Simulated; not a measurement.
## A computed series for MgTe: response to strain

The parent structure is MgTe in the zinc blende structure (space group F-43m, No. 216).

```yaml
crystal:
  lattice:
    - [0.00000, 3.21965, 3.21965]
    - [3.21965, 0.00000, 3.21965]
    - [3.21965, 3.21965, 0.00000]
  atoms:
    - { symbol: Mg, position: [0.00000, 0.00000, 0.00000] }
    - { symbol: Te, position: [0.25000, 0.25000, 0.25000] }
```

Cartesian axes are those of the cell as printed.

Strains are applied to the cell and any free atomic positions relax; under biaxial strain the out-of-plane vector relaxes too.

Calculations: PBEsol, no spin-orbit coupling.

Notes on the quantities. energy relative to the base: free energy F.

```tsv
biaxial strain, plane normal [001], relaxed out of plane (%)	energy relative to the base (meV/atom)
-3	6.7
-2.5	4.6
-2	2.9
-1.5	?
-1	0.7
-0.5	0.2
0	0.0
```

Fit ΔE = Aε² + Bε³ (ε in %) to the rows shown and predict the withheld row.

Least squares on the printed values gives A = 0.689 and B = -0.019 meV/atom (largest residual 0.0 meV/atom); this predicts 1.6 meV/atom, and the run gives 1.6 meV/atom, in agreement.

No phonon test of stability was made.
